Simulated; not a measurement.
**3C silicon carbide: the defect Pt_Si**

Computed with PBE, PAW (plane waves to 420 eV). The supercell holds 64 host sites (2×2×2 repeats of a cell of 8 atoms), with a 2×2×2 shifted k-point sampling for the final energies. Site at the start: the Si site. Charged cells carry a point-charge image correction with potential alignment at far atoms. Dielectric constants: PBE linear response of the host. Host gap at this level: 1.37 eV. Finite-size and sampling errors can reach tenths of an eV here. Levels are measured in PBE's own, too narrow, gap. Spin–orbit coupling is left out, which matters for these heavy elements. Each charge was run from one low-spin start only (0 or 1 μB); high-spin states weren't tried and could lie lower.

Charges with a result: +1, 0, −1, −2. Others weren't obtained, and one of them could lie lower, also by skipping a charge.

| charge | moment (μB) | largest move off a lattice site (Å) | image correction with alignment (eV) |
|---|---|---|---|
| +1† | 1.0 | 0.14 | 0.50 |
| 0* | not spin-polarised | 0.17 | – |
| −1* | 1.0 | 0.19 | – |
| −2† | not spin-polarised | 0.21 | 0.08 |

* At this level the carrier isn't localised at the defect: at charge 0 holes occupy the valence band; at charge −1 holes occupy the valence band. Such a state is shallow or no state of the defect, and this cell gives it no level.

† Not settled in this cell, so no level is given: charge +1: a level filled in part, carriers not clearly localised; charge −2: level within 0.1 eV of a band edge or past it.

Flagged in the runs: a doubtful potential alignment. The corrections in the table are therefore unreliable: the point-charge part alone grows with the square of the charge, which they don't follow.
